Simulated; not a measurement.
Effect of tensor shear ε_yz = +3.55 % on ZnSe

The parent structure is ZnSe in the zinc blende structure (space group F-43m, No. 216; a = 5.634 Å). Axes: x, y, z lie along the cube axes.

Modification: tensor shear ε_yz = +3.55 % (engineering shear γ = 0.0710); the atoms relax in the strained cell.

All numbers come from plane-wave PAW DFT at the PBEsol level (unnamed code 420 eV), no spin-orbit coupling. Γ-centred 10×10×10 mesh, Fermi–Dirac width 0.05 eV.

```tsv
quantity	base	changed	shift
shortest interatomic distance	243.9 pm	242.4 pm	-1.5 pm
energy relative to the base (free energy F)	0 meV/atom	+14 meV/atom	+14 meV/atom
pressure (mean of the normal stresses, compression positive)	0.00 GPa	0.05 GPa	+0.05 GPa
band gap	1.24 eV	0.96 eV	-0.28 eV
gap character	direct at Γ	direct at Γ	–
valence-band top at Γ (three highest levels, from the VBM)	0.00, 0.00, 0.00 eV	0.00, -0.27, -0.43 eV	–
valley order (the lowest conduction-band minima on the path, energy above the VBM, named in the base's zone)	Γ 1.24 eV; L along ⟨111⟩ 2.48 eV	Γ 0.96 eV; L along [1-11] 1.98 eV; X along [100] 2.23 eV	–
largest internal atomic displacement	–	0.035 Å	–
stress (xx, yy, zz, yz, xz, xy; compression positive)	–	(-0.04, 0.09, 0.09, -2.83, 0.00, 0.00) GPa	–
```

Final structure:

```xyz
2
Lattice="0.0000 2.9168 2.9168 2.8168 0.1000 2.8168 2.8168 2.8168 0.1000" Properties=species:S:1:pos:R:3 pbc="T T T"
Se     4.2603     4.3751     4.3751
Zn    -0.0352     0.0000     0.0000
```

No phonon test of stability was made. Labels are those of the standard path for the cell's own space group.
